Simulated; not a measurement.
Relaxation of the outer planes of the (10-10) surface of hexagonal (lonsdaleite) Si in its 1x1 cell, outermost plane spacing 1.11 Å in the ideal cut.

Method: PBE (plane waves to 420 eV, PAW).

Set-up: 16 atoms, 11.1 Å thick at the start; mesh 7x4x1; 0.025 eV smearing; dipole correction on; all atoms relaxed; start symmetry kept, larger cells not searched; no spin (no spin-polarised run to compare, though such a face may carry moments), no spin-orbit, no U. The slab shows no gap on its mesh.

```
plane  atoms  bulk spacing to the next (Å)  relaxed spacing (Å)  change (%)  rumpling (Å)
-----  -----  ----------------------------  -------------------  ----------  ------------
1       2 Si                         1.112                0.907       -18.4          0.00
2       2 Si                         2.224                2.240         0.7          0.00
```
